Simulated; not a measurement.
The reference is SrTe in the rock salt structure (space group Fm-3m, No. 225; a = 6.607 Å). Axes: x, y, z lie along the cube axes.

The values are results of plane-wave PAW DFT at the PBEsol level (unnamed code 420 eV), without spin-orbit coupling, not measurements.

Strains are applied to the cell and any free atomic positions relax.

One change was made to it. Results:

| quantity | base | after |
|---|---|---|
| band gap | 1.57 eV | 1.48 eV |
| electron mass | 1.3 mₑ along k, 0.24 mₑ across (at X) | 1.3 mₑ along k, 0.24 mₑ across (at X) |
| valence-band top at Γ (three highest levels, from the VBM) | 0.00, 0.00, 0.00 eV | 0.00, -0.09, -0.16 eV |

Which of these changes matches the shifts?
A) tensor shear ε_xy = +0.86 %
B) tensor shear ε_xy = +0.29 %
C) tensor shear ε_xy = +0.57 %
D) tensor shear ε_xy = +1.71 %

D, tensor shear ε_xy = +1.71 %. For comparison, the band gap in the other runs: tensor shear ε_xy = +0.57 % gives 1.54 eV; tensor shear ε_xy = +0.86 % gives 1.53 eV; tensor shear ε_xy = +0.29 % gives 1.56 eV.

With Te present, leaving out spin-orbit coupling can change the band edges. Effective masses come from finite differences of ±0.01 Å⁻¹. Along k means along the line from Γ to the band edge. Whether these cells are dynamically stable was not tested.
